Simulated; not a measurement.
```
CELL_PARAMETERS angstrom
      2.70017     0.00000     0.00000
     -1.35008     2.33841     0.00000
      0.00000     0.00000    22.17406
ATOMIC_POSITIONS crystal
  V  0.00000 0.00000 0.00074
  V  0.33333 0.66667 0.10111
  V  0.66667 0.33333 0.20093
  V  0.00000 0.00000 0.30056
  V  0.33333 0.66667 0.40000
  V  0.66667 0.33333 0.49944
  V  0.00000 0.00000 0.59907
  V  0.33333 0.66667 0.69889
  V  0.66667 0.33333 0.79926
  V  0.33333 0.66667 0.90000
```

These are PBE (plane waves to 420 eV, PAW) values and carry that method's errors. Scalar-relativistic, without spin–orbit coupling; the runs are not spin-polarised. Its k-point mesh 27×27×5, Fermi–Dirac width 0.1 eV.

### Question
This stack holds a planar fault. Which, and at what energy?

### Answer
1 × extrinsic fault in 3C of V (in a parent form that need not be the stable one), layers hccccccchc; about 80 mJ/m² each.
